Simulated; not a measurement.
Given:

Host crystal: rock-salt TiN, a metal or without a clear band gap (PBE).

End structure of La on the 1x1 (111) surface of rock-salt TiN (cut with top plane N), one in a 3x3 cell, started at the site 'hollow Ti':

```yaml
crystal:
  lattice:
    - [9.00904, 0.00000, 0.00000]
    - [-4.50452, 7.80206, 0.00000]
    - [0.00000, 0.00000, 26.50000]
  atoms:
    - { symbol: N, position: [0.22222, 0.11111, 0.37010] }
    - { symbol: N, position: [0.22222, 0.44444, 0.37010] }
    - { symbol: N, position: [0.22222, 0.77778, 0.37010] }
    - { symbol: N, position: [0.55556, 0.11111, 0.37010] }
    - { symbol: N, position: [0.55556, 0.44444, 0.37010] }
    - { symbol: N, position: [0.55556, 0.77778, 0.37010] }
    - { symbol: N, position: [0.88889, 0.11111, 0.37010] }
    - { symbol: N, position: [0.88889, 0.44444, 0.37010] }
    - { symbol: N, position: [0.88889, 0.77778, 0.37010] }
    - { symbol: Ti, position: [0.11111, 0.22222, 0.39923] }
    - { symbol: Ti, position: [0.11111, 0.55556, 0.39923] }
    - { symbol: Ti, position: [0.11111, 0.88889, 0.39923] }
    - { symbol: Ti, position: [0.44444, 0.22222, 0.39923] }
    - { symbol: Ti, position: [0.44444, 0.55556, 0.39923] }
    - { symbol: Ti, position: [0.44444, 0.88889, 0.39923] }
    - { symbol: Ti, position: [0.77778, 0.22222, 0.39923] }
    - { symbol: Ti, position: [0.77778, 0.55556, 0.39923] }
    - { symbol: Ti, position: [0.77778, 0.88889, 0.39923] }
    - { symbol: N, position: [0.00000, 0.00000, 0.45713] }
    - { symbol: N, position: [0.00000, 0.33333, 0.45713] }
    - { symbol: N, position: [0.00000, 0.66667, 0.45713] }
    - { symbol: N, position: [0.33333, 0.00000, 0.45713] }
    - { symbol: N, position: [0.33333, 0.33333, 0.45713] }
    - { symbol: N, position: [0.33333, 0.66667, 0.45713] }
    - { symbol: N, position: [0.66667, 0.00000, 0.45713] }
    - { symbol: N, position: [0.66667, 0.33333, 0.45713] }
    - { symbol: N, position: [0.66667, 0.66667, 0.45713] }
    - { symbol: Ti, position: [0.22226, 0.11107, 0.49870] }
    - { symbol: Ti, position: [0.22224, 0.44442, 0.49870] }
    - { symbol: Ti, position: [0.22233, 0.77780, 0.50092] }
    - { symbol: Ti, position: [0.55554, 0.11100, 0.50092] }
    - { symbol: Ti, position: [0.55807, 0.44570, 0.49933] }
    - { symbol: Ti, position: [0.55548, 0.77786, 0.50090] }
    - { symbol: Ti, position: [0.88891, 0.11109, 0.49870] }
    - { symbol: Ti, position: [0.88768, 0.44565, 0.49932] }
    - { symbol: Ti, position: [0.88764, 0.77527, 0.49933] }
    - { symbol: N, position: [0.11112, 0.22222, 0.54312] }
    - { symbol: N, position: [0.11263, 0.55610, 0.54575] }
    - { symbol: N, position: [0.11260, 0.88986, 0.54575] }
    - { symbol: N, position: [0.44348, 0.22073, 0.54575] }
    - { symbol: N, position: [0.44346, 0.55609, 0.54575] }
    - { symbol: N, position: [0.44444, 0.88889, 0.54677] }
    - { symbol: N, position: [0.77723, 0.22071, 0.54575] }
    - { symbol: N, position: [0.77778, 0.55556, 0.54441] }
    - { symbol: N, position: [0.77724, 0.88987, 0.54575] }
    - { symbol: Ti, position: [0.99544, 0.99086, 0.59406] }
    - { symbol: Ti, position: [0.99542, 0.33791, 0.59403] }
    - { symbol: Ti, position: [0.00101, 0.66717, 0.60071] }
    - { symbol: Ti, position: [0.33374, 0.99960, 0.60145] }
    - { symbol: Ti, position: [0.34247, 0.33790, 0.59406] }
    - { symbol: Ti, position: [0.33373, 0.66744, 0.60142] }
    - { symbol: Ti, position: [0.66589, 0.99960, 0.60142] }
    - { symbol: Ti, position: [0.66617, 0.33232, 0.60071] }
    - { symbol: Ti, position: [0.66618, 0.66715, 0.60071] }
    - { symbol: N, position: [0.21677, 0.11657, 0.63398] }
    - { symbol: N, position: [0.21680, 0.43356, 0.63397] }
    - { symbol: N, position: [0.22304, 0.77817, 0.63238] }
    - { symbol: N, position: [0.55517, 0.11029, 0.63238] }
    - { symbol: N, position: [0.55235, 0.44281, 0.63061] }
    - { symbol: N, position: [0.55518, 0.77815, 0.63237] }
    - { symbol: N, position: [0.89978, 0.11653, 0.63397] }
    - { symbol: N, position: [0.89051, 0.44282, 0.63060] }
    - { symbol: N, position: [0.89052, 0.78098, 0.63061] }
    - { symbol: La, position: [0.11109, 0.22224, 0.69211] }
```

Set-up: 64 atoms, 6.9 Å thick at the start under the adsorbate (thin: gaps and levels are the slab's own); mesh 4x4x1; 0.1 eV smearing; dipole correction on; 27 atoms held, the rest relaxed; start symmetry kept, larger cells not searched; no spin, no spin-orbit, no U, no dispersion correction. At the end La has moved 0.87 Å sideways from its start and is bonded to 3 N (2.26 Å), with 3 Ti at 3.16 Å. In PBE it is, or lies within 0.03 eV of, the lowest of the starts that converged.

A negative adsorption energy means that the adsorbate is more stable on the surface than in its reference.

### Question
Give the work function of the top face at the level PBE run with an electronic-structure code.

### Answer
2.55 eV

### Question
What is the computed adsorption energy against an atom of fcc La (PBE)?

### Answer
-4.44 eV

### Question
What is the computed change of the step from the bottom to the top vacuum level, against the clean slab (PBE)?

### Answer
-4.12 eV
